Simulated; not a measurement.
Adsorption energy and surface dipole of F on the 1x1 (100) surface of beta Ga2O3 (cut with top plane Ga + 2 O), one in a 1x1 cell, started at the site 'top Ga', worked from the runs' numbers; total energies count from the potentials' own zero.

Host crystal: beta Ga2O3, with a band gap (PBE, scalar-relativistic without spin-orbit coupling).

Calculation: PBE (plane waves to 420 eV, PAW).

Model: 21-atom slab, 10.2 Å thick at the start under the adsorbate (thin: gaps and levels are the slab's own), 6x4x1 mesh, Fermi-Dirac 0.01 eV, dipole correction, 10 atoms held, the rest relaxed; symmetry of the start imposed; spin-polarised, ending with about 1.0 μB a cell, a value that depends on the mesh; orders that need a larger cell were not tried, no spin-orbit, no U, no dispersion correction. The slab shows no gap over 0.04 eV on its mesh. At the end it is bonded to Ga. In PBE this state lies 0.08 eV over the lowest of the starts that converged ('hollow Ga-O-O over Ga at depth 3.2 Å').

```csv
quantity,value
slab with the adsorbate,-37885.091 eV
"clean slab, same cell and mesh",-37079.189 eV
"reference, ½ F2(g)",-805.593 eV
area of the cell,18.12 Å²
change of the step from the bottom to the top vacuum level,3.004 eV
```

What is the adsorption energy against this reference?

E(slab + adsorbate) − E(slab) − E(reference) = -0.31 eV, so in this state the adsorbate is more stable than in the reference, at a coverage of 5.52 a nm².

What dipole does adsorption add to the slab along the outward normal (Helmholtz relation, ε₀ = 0.005526 e/(V·Å))?

p = −ε₀·A·ΔV = -0.301 e·Å = -1.45 D; its negative end points to the vacuum, which raises the vacuum level.
